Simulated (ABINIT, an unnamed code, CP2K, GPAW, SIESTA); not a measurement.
One structure in several programs: SnSe₂ (P-3m1, 3 atoms in the cell)

Band-structure calculation.

```
CELL_PARAMETERS angstrom
      3.82576     0.00000     0.00000
     -1.91288     3.31321     0.00000
      0.00000     0.00000     6.45864
ATOMIC_POSITIONS crystal
  Sn 0.00000 0.00000 0.00000
  Se 0.66667 0.33333 0.75710
  Se 0.33333 0.66667 0.24290
```

Shared settings, as the unnamed code writes them: kpoints.mp_grid.grid = 7 7 4; scf.occupations.method = fixed. Potentials and cutoffs stand in the table.

```json
[
 {"code": "SIESTA", "model": "GGA PBE, numerical atomic orbitals DZP, PseudoDojo PBE standard norm-conserving potentials (rewritten from UPF to PSML)", "gap along the path (eV)": "0.83", "smallest direct gap (eV)": "1.27", "cutoff": "grid 350 Ry"},
 {"code": "ABINIT", "model": "PBE, PAW (JTH v2.0 PBE PAW)", "gap along the path (eV)": "0.77", "smallest direct gap (eV)": "1.27", "cutoff": "40 Ry"},
 {"code": "unnamed code", "model": "PBE, default PAW files", "gap along the path (eV)": "0.78", "smallest direct gap (eV)": "1.28", "cutoff": "30.9 Ry"},
 {"code": "GPAW", "model": "PBE, GPAW PAW datasets PBE (gpaw-data 1.0.1)", "gap along the path (eV)": "0.78", "smallest direct gap (eV)": "1.20", "cutoff": "550 eV"},
 {"code": "CP2K", "model": "PBE, GPW, DZVP-MOLOPT-SR-GTH basis, GTH-PBE potentials (GTH_POTENTIALS)", "gap along the path (eV)": "0.76", "smallest direct gap (eV)": "1.22", "cutoff": "grid 400 Ry"}
]
```

The spread over the programs that give each value: gap along the path within 0.07 eV; smallest direct gap within 0.08 eV. The programs don't place the same k-points along the path, so part of this spread can come from the sampling and not from the potentials or bases.

SIESTA and CP2K use small atom-centred bases, whose incompleteness enters pressures, forces and empty levels differently from a plane-wave cutoff.

The starting cell comes from a database of computed structures (which also holds hypothetical and non-ambient phases and stackings), without a prior relaxation at this level. Its lattice was rescaled by a random factor within 2.5 % of one.

Left out of this page: Quantum ESPRESSO and Elk (not drawn, or without a comparable value).

Keys are those of the unnamed code.
